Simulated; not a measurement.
# Habitual settings against a tight run: LaCI (C2/m, 6 atoms in the cell)

Self-consistent single point.

```
LaCI
1.0
    3.79195    -2.08587     0.00000
    3.79195     2.08587     0.00000
   -0.67202     0.00000    10.75568
La C I
2 2 2
Direct
  0.14395   0.14395   0.13903
  0.85605   0.85605   0.86097
  0.42659   0.42659   0.02948
  0.57341   0.57341   0.97052
  0.17559   0.17559   0.65906
  0.82441   0.82441   0.34094
```

Method: r2SCAN, default PAW files made with PBE (plane waves).

Base settings: basis.ecutwfc = 36.7 Ry; kpoints.mp_grid.grid = 6 6 2; kpoints.mp_grid.shift = 0.5 0.5 0.5; hamiltonian.xc = r2scan; hamiltonian.pseudopotentials = {kind: paw} (the program's default PAW files); scf.occupations.method = fermi_dirac; scf.occupations.width = 0.0073 Ry.

Tight run (finer mesh or higher cutoff; not a proven limit): basis.ecutwfc: 36.7 Ry → 51.4 Ry; kpoints.mp_grid.grid: 6 6 2 → 9 9 3; scf.convergence.dr2_threshold: default (1e-07 eV) → 1e-09 eV. It gave Fermi level (on the code's own zero) 8.76 eV; pressure 0.90 GPa; largest force (vector length) 0.075 eV/Å.

Quick runs, as changes from the base:
- A: the base itself
- B: kpoints.mp_grid.grid: 6 6 2 → 4 4 4; scf.occupations.width: 0.0073 Ry → 0.01 Ry
- C: basis.ecutwfc: 36.7 Ry → 18.4 Ry; kpoints.mp_grid.grid: 6 6 2 → 4 4 4
- D: basis.ecutwfc: 36.7 Ry → 22 Ry; kpoints.mp_grid.grid: 6 6 2 → 1 1 1; scf.occupations.method: fermi_dirac → gaussian; scf.occupations.width: 0.0073 Ry → 0.0147 Ry; scf.convergence.dr2_threshold: default (1e-07 eV) → 0.0001 eV
- E: basis.ecutwfc: 36.7 Ry → 18.4 Ry; kpoints.mp_grid.grid: 6 6 2 → 3 3 3; hamiltonian.xc: r2scan → lda; scf.occupations.width: 0.0073 Ry → 0.0367 Ry [LDA (PW92)]
- F: basis.ecutwfc: 36.7 Ry → 24.6 Ry; kpoints.mp_grid.grid: 6 6 2 → 6 6 6; hamiltonian.xc: r2scan → lda [LDA (PW92)]

Energies are extrapolated to zero smearing width, which holds to low order in the width alone.

Dashes: energy of E, F, another energy zero; count of E, F, another kind of functional, whose work the count does not hold.

† marks runs with another functional, U, potentials or spin treatment: their distance from the tight run is not a convergence error alone.

The count of work is k-points × plane waves × bands × iterations; it is no time. 

Pressures in the table are the program's without its Pulay estimate, at a fixed set of plane waves; the tight run's value above holds the estimate.

The starting cell comes from a database of computed structures (which also holds hypothetical and non-ambient phases and stackings), without a prior relaxation at this level. Its lattice was rescaled by a random factor within 2.5 % of one. The cutoff lies below the one recommended for these files.

| run | energy less tight (meV/atom) | pressure less tight (GPa) | largest miss in a force vector (eV/Å) | count of work / tight |
|---|---|---|---|---|
| A | -0.3 | -0.03 | 0.047 | 0.14 |
| B | -3.7 | -0.05 | 0.128 | 0.14 |
| C | 587.5 | -20.85 | 0.667 | 0.050 |
| D | 176.3 | -2.96 | 5.657 | 0.0024 |
| E† | – | -22.69 | 0.367 | – |
| F† | – | -4.91 | 0.279 | – |

Among the runs at the tight run's level, the energy misses run from 0.3 to 587.5 meV/atom.

Keys are those of the program.
